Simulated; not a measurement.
Sc on a cation site across 6 hosts. These are PBE, PAW (plane waves to 420 eV) values and carry that method's errors. Charged cells are image-corrected; levels hold to tenths of an eV, spin–orbit coupling is left out, only levels at least 0.1 eV inside the gap count (those within 0.2 eV of an edge may still be shallow), and each defect is the lowest state found from one start.

```tsv
host	site at the start	sites, k-points	gap (eV)	localised charge states	levels above the VBM (eV)
wurtzite AlN	the Al site	96, 2×2×2 shifted	4.03	0	none; 0 throughout
4H silicon carbide	the Si(k) site	96, 2×2×2 shifted	2.23	0, −1	(0/−1) 0.27
metastable 2H silicon carbide	the Si site	96, 2×2×2 shifted	2.31	0, −1	(0/−1) 0.21
wurtzite GaN	the Ga site	96, 2×2×2 shifted	1.71	0	none; 0 throughout
metastable zinc-blende GaN	the Ga site	64, 2×2×2 shifted	1.54	0	none; 0 throughout
rock-salt MgO	the Mg site	64, 2×2×2 shifted	4.46	+1	none; +1 throughout
```

The lowest level as a share of the gap: metastable 2H silicon carbide: 0.21 / 2.31 = 0.09; 4H silicon carbide: 0.27 / 2.23 = 0.12. No level in wurtzite AlN, wurtzite GaN, metastable zinc-blende GaN, rock-salt MgO.
